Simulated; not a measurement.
**A computed series for CsPbCl3: pressure series**

The parent structure is CsPbCl3 in the cubic perovskite structure (space group Pm-3m, No. 221).

CsPbCl₃ is taken in the cubic space group Pm-3m (No. 221), the cubic perovskite structure, Pearson symbol cP5. Conventional cell: a = 5.619 Å, b = 5.619 Å, c = 5.619 Å, α = 90.00°, β = 90.00°, γ = 90.00°. Cs on 1a is coordinated by 12 Cl at 3.973 Å (cuboctahedral). Pb on 1b sees 6 Cl at 2.809 Å (octahedral). Cl on 3c is surrounded by 2 Pb at 2.809 Å and 4 Cs at 3.973 Å (octahedral). (Neighbours: up to the widest gap in distance over summed covalent radii, below 1.35, at either atom; cation-cation and far metal-metal contacts left out.)

Cell and atoms are relaxed at each pressure.

Calculations: PBEsol, scalar-relativistic without spin-orbit coupling.

```tsv
pressure (GPa)	band gap (eV)
-2	2.22
-1	2.02
0	1.83
0.3	1.78
0.7	1.71
1.5	?
3	1.35
5	1.07
10	0.44
```

Fit E_g = E₀ + αP + βP² to the rows shown and predict the withheld row.

Least squares on the printed values gives E₀ = 1.84 eV, α = -175 meV/GPa, β = 3.5 meV/GPa² (largest residual 0.02 eV); this predicts 1.59 eV, and the run gives 1.58 eV, in agreement.

Spin-orbit coupling, missing from the scalar runs, can matter with Pb. Load acts through the strain it causes; cell and atoms are relaxed under it. No phonon test of stability was made. No other phases were tried under pressure. Many cubic perovskites are stable only at high temperature; tilts and polar distortions were not tested. This is not the structure that CsPbCl3 has at room temperature and ambient pressure.
